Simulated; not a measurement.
A computed series for K2NiO2: magnetic orders

Base system: K$_{2}$NiO$_{2}$ (space group I4/mmm, No. 139; a = 3.9166 Å, c = 12.6167 Å; ferromagnetic).

Each order is relaxed in cell and atoms; arrows give the starting signs on the magnetic atoms. q is in reciprocal vectors of the 5-atom primitive cell, not of the conventional cell given above: (0, 0, 1/2) alternates the moments within each Ni layer, and (1/2, 1/2, 1/2) alternates whole layers along c.

Method: PBEsol (plane waves to 420 eV, PAW, scalar-relativistic without spin-orbit coupling).

Notes on the quantities. energy relative to the base: σ→0; good to 0.01 eV/atom only, since the k-meshes differ between rows, so the few meV between the spin-polarised orders do not rank them; gap character: in this cell's own zone, which can be folded.

| change | volume per atom | energy relative to the base | band gap | gap character |
|---|---|---|---|---|
| base | 19.35 Å³ | 0.00 eV/atom | 0.70 eV | – |
| non-magnetic | 19.18 Å³ | +0.13 eV/atom | zero | – |
| ↑↓ start, q = (0, 0, 1/2), 10 atoms | 19.35 Å³ | -2 meV/atom | 1.04 eV | indirect, Γ → T |
| ↑↓ start, q = (0, 1/2, 0), 10 atoms | 19.33 Å³ | -2 meV/atom | 0.97 eV | indirect, V₂ → L₂ |
| ↑↓ start, q = (1/2, 1/2, 1/2), 10 atoms | 19.35 Å³ | 0 meV/atom | 0.70 eV | indirect, A → X |

Other magnetic orders, which the real material may have, were not ruled out. Stability against distortions was not tested. No Hubbard U is applied, and correlation can decide whether such a compound is a metal. Where the two band edges lie in opposite spin channels, the gap is a spin-flip gap. Spin-polarised in the final run: base, ↑↓ start, q = (0, 0, 1/2), 10 atoms, ↑↓ start, q = (0, 1/2, 0), 10 atoms and ↑↓ start, q = (1/2, 1/2, 1/2), 10 atoms; the other runs are not. A zero or small gap of K2NiO2 can be the functional's error rather than a property of the material. Labels are those of the standard path for the cell's own space group.

The program is an electronic-structure code.
